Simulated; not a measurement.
Consider the following.

Host crystal: TiB2, a metal or without a clear band gap (PBE).

End structure of F on the 1x1 (0001) surface of TiB2 (cut with top plane Ti), one in a 1x1 cell, started at the site 'over B at depth 1.5 Å':

```
CELL_PARAMETERS angstrom
      3.03224     0.00000     0.00000
     -1.51612     2.62600     0.00000
      0.00000     0.00000    29.00000
ATOMIC_POSITIONS crystal
  Ti 0.00000 0.00000 0.33534
  B  0.33333 0.66667 0.38821
  B  0.66667 0.33333 0.38821
  Ti 0.00000 0.00000 0.44408
  B  0.33333 0.66667 0.49984
  B  0.66667 0.33333 0.49974
  Ti 0.00000 0.00000 0.55566
  B  0.33333 0.66667 0.61048
  B  0.66667 0.33333 0.61140
  Ti 0.00000 0.00000 0.66448
  F  0.33333 0.66667 0.70828
```

Slab: 11 atoms, 9.6 Å thick at the start under the adsorbate (thin: gaps and levels are the slab's own); k 10x10x1, smearing 0.1 eV, dipole-corrected; 4 atoms held, the rest relaxed; held to the start's symmetry, so lower structures may exist; no spin, no spin-orbit, no U, no dispersion correction. At the end it is bonded to 3 Ti. In PBE it is, or lies within 0.03 eV of, the lowest of the starts that converged.

A negative adsorption energy means that the adsorbate is more stable on the surface than in its reference.

**Question.** Estimate the change of the step from the bottom to the top vacuum level, against the clean slab that PBE returns for this input.

**Answer.** 0.080 eV

**Question.** Estimate the work function of the top face that PBE returns for this input.

**Answer.** 4.73 eV

**Question.** Predict the adsorption energy against ½ F2(g) from PBE.

**Answer.** -5.38 eV
